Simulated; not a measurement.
Subject: the energy of configuration A over configuration B. The value is E(A) − E(B).

A: a slab of Si (diamond, Fd-3m) cut along (111), 91 atoms, hexagonal cell of 11.60 Å (116.6 Å²), symmetry Cm within 0.02 Å, 13.8 Å thick under 16 Å of vacuum, in-plane vectors held at the crystal's; planes from bottom to top: H9 | Si9 × 8 | Cl10, its two faces unlike (dipole correction applied); added, foreign or displaced atoms, above the top plane and below the bottom plane: eight times Cl bound to 1 Si at 2.07 Å; Cl bound to 1 Si at 2.20 Å; nine times H bound to 1 Si at 1.50 Å; Cl bound to 1 Si at 2.11 Å; spin state with PBE: no moments.

B: a slab of Si (diamond, Fd-3m) cut along (111), 91 atoms, hexagonal cell of 11.60 Å (116.6 Å²), symmetry P3m1 within 0.02 Å, 16.5 Å thick under 16 Å of vacuum, in-plane vectors held at the crystal's; planes from bottom to top: H9 | Si9 × 8 | Cl9 | Cl, its two faces unlike (dipole correction applied); added, foreign or displaced atoms, above the top plane and below the bottom plane: six times Cl bound to 1 Si at 2.07 Å; three times Cl bound to 1 Si at 2.06 Å; nine times H bound to 1 Si at 1.50 Å; Cl with no bond to the solid, above the Cl layer, its nearest Si 5.28 Å away; spin state with PBE: net moment 0.7 μB a cell.

Method: PAW, neutral cells at 0 K with nuclei at rest, on structures from PBE. The program runs with its PAW set soft_1. Other levels take these structures. The lattices are those relaxed with PBE, so at other levels the solids can be strained, which adds to the spread. Larger cells are relaxed from a start prepared with the learned potential CHGNet till forces fall under 0.03 eV/Å, which some starts already meet. A dispersion term (D3(BJ), or D4 for r2SCAN) was computed beside these levels and is taken off wherever the name lacks it. Space groups of crystals are read within 0.01 Å. Spin states are those reached from the starting moments, not proven ground states. A free Cl atom has a moment of 1 μB; the 0.7 μB of B points to charge shared between the loose Cl and the slab, which semilocal functionals favour too much, so B may come out too low. Cell A has symmetry Cm within 0.02 Å and got no random move, so less symmetric positions, which may lie lower, weren't tried. Cell B has symmetry P3m1 within 0.02 Å and got no random move, so less symmetric positions, which may lie lower, weren't tried.

Levels: PBE, PBE+D3(BJ), RPBE, r2SCAN, r2SCAN+D4.

Task: Say for each level which of the two is the more stable.

Result: A: PBE (-0.14), PBE+D3(BJ) (-0.36), r2SCAN (-0.10), r2SCAN+D4 (-0.17); B: RPBE (0.37) (values in eV; within 0.05 eV of zero counts as too close to call). The levels shown span 0.73 eV, from PBE+D3(BJ) (-0.36) to RPBE (0.37). They disagree on the sign.
